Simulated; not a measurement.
## Worked sum: formation energy of HfO2 (P4₂/nmc) from the elements

We look at the formation energy of HfO2 (P4₂/nmc) from the elements. Reaction: Hf (hcp) + O2 (gas) → HfO2 (P4₂/nmc). The sign is products less reactants. The value is per atom of the solid.

HfO2 (P4₂/nmc), 6 atoms in the cell. Conventional cell: a = 3.6043 Å, b = 3.6043 Å, c = 5.2636 Å, α = 90.00°, β = 90.00°, γ = 90.00°.

Setting: static, neutral cells (PAW) whose structures rest at the PBE level. The program runs with its default PAW set. Other levels take these structures, unless marked own geometry. The lattices are those relaxed with PBE, so at other levels the solids can be strained, which adds to the spread. A dispersion term (D3(BJ), or D4 for r2SCAN) was computed beside these levels and is taken off wherever the name lacks it. Spin-orbit coupling is left out.

Total energies of the cells in eV, at zero smearing width. They compare only within one column; the weights balance every element.

```tsv
cell	atoms	weight	r2SCAN	r2SCAN (own geometry)
HfO2 (P4₂/nmc)	6	+1	-33752.54917	-33752.58030
Hf (hcp)	2	−1	-31466.12119	-31466.12263
O2 (gas)	2	−2	-1131.96020	-1131.96621
```

r2SCAN: (-33752.54917) − (-31466.12119) − 2 × (-1131.96020) = -22.508 eV; dividing by 6 atoms gives -3.75 eV/atom.

r2SCAN (own geometry): (-33752.58030) − (-31466.12263) − 2 × (-1131.96621) = -22.525 eV; dividing by 6 atoms gives -3.75 eV/atom.

What follows from the r2SCAN value: A formula unit of HfO2 has 3 atoms, so it forms with -3.7513 × 3 = -11.254 eV, or -1085.8 kJ/mol at 96.485 kJ/mol per eV.
